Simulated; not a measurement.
**Cs2AgBiBr6, response to strain**

Take Cs2AgBiBr6 (space group Fm-3m, No. 225; a = 11.479 Å) as the base. Axes: x, y, z lie along the cube axes.

Strains are applied to the cell and any free atomic positions relax; under biaxial strain the out-of-plane vector relaxes too.

Calculations: PBE, PAW, 420 eV (no spin-orbit coupling).

```json
[
 {"biaxial strain, plane normal [111], relaxed out of plane (%)": "0", "out-of-plane strain (%)": "0.00"},
 {"biaxial strain, plane normal [111], relaxed out of plane (%)": "0.63", "out-of-plane strain (%)": "-0.73"},
 {"biaxial strain, plane normal [111], relaxed out of plane (%)": "1.25", "out-of-plane strain (%)": "-1.39"},
 {"biaxial strain, plane normal [111], relaxed out of plane (%)": "1.88", "out-of-plane strain (%)": "?"},
 {"biaxial strain, plane normal [111], relaxed out of plane (%)": "2.5", "out-of-plane strain (%)": "-2.67"}
]
```

**Question.** Fit ε⊥ = −νε + γε² (strains in %) to the rows shown and predict the withheld row.

**Answer.** Least squares on the printed values gives ν = 1.17 (the biaxial Poisson response) and γ = 0.040 (largest residual 0.01 %); this predicts -2.05 %, and the run gives -2.04 %, in agreement.

Stability against distortions was not tested.
